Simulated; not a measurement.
Start from Tl in the hcp (Mg type) structure (space group P6_3/mmc, No. 194; a = 3.4761 Å, c = 5.4715 Å; relaxed with 0.1 eV smearing). Axes: x lies along a and z along c of the hexagonal cell.

The values are results of plane-wave PAW DFT at the PBEsol level (unnamed code 420 eV), scalar-relativistic without spin-orbit coupling, not measurements.

For the base:

| Property | Result |
|---|---|
| Pressure | 0.0 GPa |

Now apply this change: tensile biaxial strain of 1.00 % in the plane normal to [001], as in epitaxy on a mismatched substrate; the out-of-plane cell vector and the atoms relax.

Question: Estimate the effect on the pressure and out-of-plane strain.

Answer: The pressure (mean of the normal stresses, compression positive) goes from zero to -0.3 GPa; the out-of-plane strain amounts to -0.93 %.

No phonon test of stability was made.
